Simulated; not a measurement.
Results of PBE0 (PAW) for antifluorite Li₂Te.

Settings: plane-wave cutoff 460 eV, 8×8×8 k mesh, Fermi–Dirac smearing 0.01 eV, scalar-relativistic PAW data made under PBE.

Computed at the level's own relaxed cell.

**Question.** Estimate the band gap, bulk modulus, equilibrium lattice constant a and smallest direct gap on the k points sampled that the calculation returns.

**Answer.** 
- band gap = 3.82 eV (on the SCF k mesh)
- bulk modulus = 27.5 GPa
- equilibrium lattice constant a = 6.482 Å
- smallest direct gap on the k points sampled = 4.68 eV

Measured, for comparison: lattice constant a 6.517 Å (temperature not stated, not corrected to a static lattice; as tabulated in Syrotyuk et al. (2015), arXiv:1510.06546). Computed (rounded) less measured: lattice constant a -0.5 %. A static lattice is as a rule a little smaller and stiffer than an uncorrected measurement, which narrows the difference in the lattice constant a and would widen misses of the other sign.

Spin–orbit coupling is not included; with these elements it can move the gap by several tenths of an eV or more.

Static lattice: no zero-point or thermal effects.

Computing time: roughly 16 core-minutes.
